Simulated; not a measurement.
An input for ZnS 2H (hh) (the wurtzite structure):

Input:
```yaml
crystal:
  lattice:
    - [3.845060211, 0.0, 0.0]
    - [-1.922530105, 3.329919822, 0.0]
    - [0.0, 0.0, 6.305516965]
  atoms:
    - { symbol: Zn, position: [0.0, 0.0, 0.000304705] }
    - { symbol: S, position: [0.0, 0.0, 0.374695295] }
    - { symbol: Zn, position: [0.666666667, 1.333333333, 0.500304705] }
    - { symbol: S, position: [0.666666667, 1.333333333, 0.874695295] }
basis:
  ecutwfc: 500
  ecutrho_ratio: 4
  xc_grid: 4
kpoints:
  mp_grid: { grid: [9, 9, 5] }
  band_path: { path: [VBM, CBM], npoints: 4 }
hamiltonian:
  xc: r2scan
  dispersion: none
  pseudopotentials: { kind: paw }
scf:
  n_extra_bands: 8
  occupations: { method: fermi_dirac, width: 0.01 }
  convergence: { dr2_threshold: 0.000000001 }
output:
  eigenstates:
    kpoints:
      - [0, 0, 0]
      - [0.5, 0, 0]
      - [0.5, 0, 0.5]
    e_range: [-5, 8]
    localisation: true
  eigenvalues: true
```

Computed with r2SCAN (plane waves to 500 eV, PAW). No spin–orbit coupling. Its k-point mesh 9×9×5, Fermi–Dirac width 0.01 eV.

**Question.** What does the end of the output print (band table and long remarks left out, numbers rounded to eight decimals)?

**Answer.** 
```
SCF converged after 8 iterations
Free energy (F): -8466.873908 eV
Harris-Foulkes:  -8466.873908 eV  (|F-HF|=4.26e-10)
Internal energy: -8466.873908 eV  (E = F + TS)
E sigma→0 (E₀):  -8466.873908 eV
Fermi energy:    6.554939 eV
--- Per-component energies (eV) ---
  E_band       = -12.915098
  E_kinetic    = 473.568453
  E_local      = -4128.950100  (includes V_loc(G=0)·N_el)
  E_nonlocal   = 1293.841088
  E_hartree    = 1731.362144
  E_xc         = -430.642223
  E_vxc        = -295.142972  (∫ρ·V_xc dr)
  E_paw        = -4920.680296  (= ΣΔE_a)
  E_vpaw       = -833.562784  (= ΣTr[D̂ρ^β])
  E_aug_tail   = -0.000127  (compensation charges beyond the density's cutoff)
  E_vtau       = 14.606447  (kinetic-family band-sum trace: ∫τ·v_τ [+ j·A + Jᵃ·Aᵃ] dr)
  E_ewald      = -2484.788076
  E_core_change = -0.584771  (= ΣΔE_core)
  E_smearing   = 0.000000  (= −TS)
  E_closure    = 0.000000  (closes the sum)
  Σ components = -8466.873908   (vs F -8466.873908, Δ=0.00e0)
```

Cost: roughly 16 core-seconds.
